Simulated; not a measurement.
## Ba, response to strain

The parent structure is Ba in the bcc (W type) structure (space group Im-3m, No. 229; a = 4.8832 Å; relaxed with 0.1 eV smearing). Axes: x, y, z lie along the cube axes.

Strains are applied to the cell and any free atomic positions relax.

All numbers come from PBEsol/PAW, scalar-relativistic without spin-orbit coupling.

Notes on the quantities. energy relative to the base: free energy F.

| change | volume per atom | pressure | energy relative to the base | space group |
|---|---|---|---|---|
| base | 58.22 Å³ | 0.0 GPa | 0 meV/atom | Im-3m (No. 229) |
| isotropic strain −5.22 % | 49.57 Å³ | 1.8 GPa | +44 meV/atom | Im-3m (No. 229) |
| isotropic strain +0.99 % | 59.97 Å³ | (withheld) | +1.4 meV/atom | Im-3m (No. 229) |
| uniaxial strain ε_yy = −1.96 % | 57.08 Å³ | 0.2 GPa | (withheld) | I4/mmm (No. 139) |
| tensor shear ε_xy = −0.71 % | 58.22 Å³ | 0.0 GPa | (withheld) | Fmmm (No. 69) |
| tensor shear ε_xy = +0.97 % | 58.22 Å³ | 0.0 GPa | +0.8 meV/atom | Fmmm (No. 69) |

### Question
Some entries are withheld; estimate them.

### Answer

- isotropic strain +0.99 %, pressure: -0.3 GPa
- uniaxial strain ε_yy = −1.96 %, energy relative to the base: +0.9 meV/atom
- tensor shear ε_xy = −0.71 %, energy relative to the base: +0.4 meV/atom

Stability against distortions was not tested. The base started in Cmcm and relaxed to Im-3m at this level.
